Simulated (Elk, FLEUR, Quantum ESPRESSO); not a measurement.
Code comparison for DyRu3 (Pm-3m, 4 atoms in the cell)

Self-consistent single point.

```xyz
4
Lattice="4.0473 0.0000 0.0000 0.0000 4.0473 0.0000 0.0000 0.0000 4.0473" Properties=species:S:1:pos:R:3 pbc="T T T"
Dy     0.0000     0.0000     0.0000
Ru     0.0000     2.0236     2.0236
Ru     2.0236     0.0000     2.0236
Ru     2.0236     2.0236     0.0000
```
Moments meant for the start (each program seeds them in its own way; μB, in the order of the atoms Dy Ru Ru Ru): 5.0 0.0 0.0 0.0.

All programs got the same cell, k-point mesh and kind of occupations, and all ran spin-polarised, though FLEUR started from 4.0 μB on Dy (in Elk's words: spinpol = true; swidth = 0.00367493 Ha); potentials, basis and cutoffs are each program's usual ones.

```tsv
code	model	size of the net moment (μB/atom)	cutoff
Elk	PBEsol, all-electron FP-LAPW, Elk's shipped species files, default APW+lo basis	1.46	rgkmax 7
FLEUR	PBEsol, all-electron FLAPW (FLEUR), scalar-relativistic valence	1.48	Kmax 4 1/bohr
Quantum ESPRESSO	PBEsol, SSSP 1.1.2 efficiency (PBE) pseudopotentials	1.49	60 Ry
```

The spread over the programs that give each value: size of the net moment within 0.03 μB/atom.

The starting cell comes from a database of computed structures (which also holds hypothetical and non-ambient phases and stackings), without a prior relaxation at this level. On Elk's run: Spin-orbit coupling is off. With one Dy atom in the cell, the Dy moments can only be parallel to each other; the Ru atoms carry small moments (about 0.3 μB each), which came out parallel to Dy. With U or open f shells several self-consistent states can exist. The f electrons are in the valence without U or exact exchange, which can misplace them near the Fermi level. Spin-orbit terms, which matter for f shells, are left out. Values depend on the basis (sphere radii, cutoffs, local orbitals), which need not be converged.

Task: Why do the programs differ, and what cannot be compared?

Result: Differences of this kind can come from the potentials, where these differ, and from what each basis and cutoff leave unconverged. The valence holds different numbers of electrons (FLEUR 62, Quantum ESPRESSO 68). The zero of total energies and Fermi levels follows the potentials and each program's conventions, so they are not compared here. Elk and FLEUR treat all electrons, but the usual bases taken here (sphere radii, linearisation, local orbitals, empty states) were not tested for convergence, so the values are no reference for the others. Site moments depend on each program's spheres or projections; the total moment of the cell does not.

Left out of this page: unnamed code (with a known weakness of the program).
